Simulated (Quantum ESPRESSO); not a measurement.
A working Quantum ESPRESSO input for NbSi₄Mo (P2, 18 atoms in the cell) (DFT, LDA (PZ), plane waves, GBRV 1.5 ultrasoft (LDA) pseudopotentials):

```fortran
&control
  calculation = 'scf',
  prefix = 'scf',
  outdir = './tmp',
  pseudo_dir = './',
  verbosity = 'high',
  tprnfor = .true.,
  tstress = .true.,
/
&system
  ibrav = -12,
  A = 4.722130000,
  B = 13.136770000,
  C = 4.737229581,
  cosAC = -0.49595126434,
  nat = 18,
  ntyp = 3,
  ecutwfc = 40,
  ecutrho = 320,
  occupations = 'smearing',
  smearing = 'gaussian',
  degauss = 0.0099958,
/
&electrons
  conv_thr = 1.0d-9,
  mixing_beta = 0.4,
/
ATOMIC_SPECIES
Nb    92.9064  nb_lda_v1.uspp.F.UPF
Si    28.0850  si_lda_v1.uspp.F.UPF
Mo    95.9500  mo_lda_v1.uspp.F.UPF
ATOMIC_POSITIONS crystal
Nb    0.000000000    0.250040000    0.500000000
Nb    0.500000000    0.583650000    0.500000000
Nb    0.500000000    0.082860000    0.500000000
Si    0.842200000    0.915820000    0.676030000
Si    0.157800000    0.915820000    0.323970000
Si    0.837950000    0.416660000    0.679110000
Si    0.162050000    0.416660000    0.320890000
Si    0.323740000    0.750920000    0.159450000
Si    0.676260000    0.750920000    0.840550000
Si    0.320390000    0.250970000    0.158490000
Si    0.679610000    0.250970000    0.841510000
Si    0.840070000    0.583360000    0.163770000
Si    0.159930000    0.583360000    0.836230000
Si    0.836360000    0.082260000    0.156760000
Si    0.163640000    0.082260000    0.843240000
Mo    0.500000000    0.916030000    0.000000000
Mo    0.500000000    0.416830000    0.000000000
Mo    0.000000000    0.750620000    0.500000000
K_POINTS automatic
5 2 5  0 0 0
```

The run converged in 20 iterations: free energy E − TS -12096.8345 eV; Fermi level (on the code's own zero) 14.91 eV; pressure -8.28 GPa; largest force (vector length) 0.063 eV/Å. Each of these slips is then made, one at a time:

(1)
```diff
-  ibrav = -12,
-  A = 4.722130000,
-  B = 13.136770000,
-  C = 4.737229581,
-  cosAC = -0.49595126434,
-  nat = 18,
+  ibrav = 0,
+  nat = 19,
+CELL_PARAMETERS angstrom
+   4.722130000     0.000000000     0.000000000
+   0.000000000    13.136770000     0.000000000
+  -2.349435000     0.000000000     4.113575000
+Si    0.846096000    0.560757000    0.081989000
```

(2)
```diff
-Mo    95.9500  mo_lda_v1.uspp.F.UPF
+Mo    95.9500  mo_pbe_v1.uspp.F.UPF
```

Problem. What happens in each case?

Solution. 
(1) An extra Si atom, placed far too close to one already in the cell (the Si at 0.84007, 0.58336, 0.16377). The program stopped with an error at about iteration 1.
```
Error in routine cdiaghg (237):
S matrix not positive definite
```

(2) Potentials made for another functional. The program stopped before any SCF iteration.
```
Error in routine set_dft_from_name (3):
conflicting values for icorr
```

The starting cell comes from a database of computed structures (which also holds hypothetical and non-ambient phases and stackings), without a prior relaxation at this level. Spin polarisation is off. In the base run, with a pressure of about -8 GPa the cell is away from its equilibrium volume at this level.

Left out of this page: 5 runs of the series outside the window shown, repeating another row's setting, or not comparable.
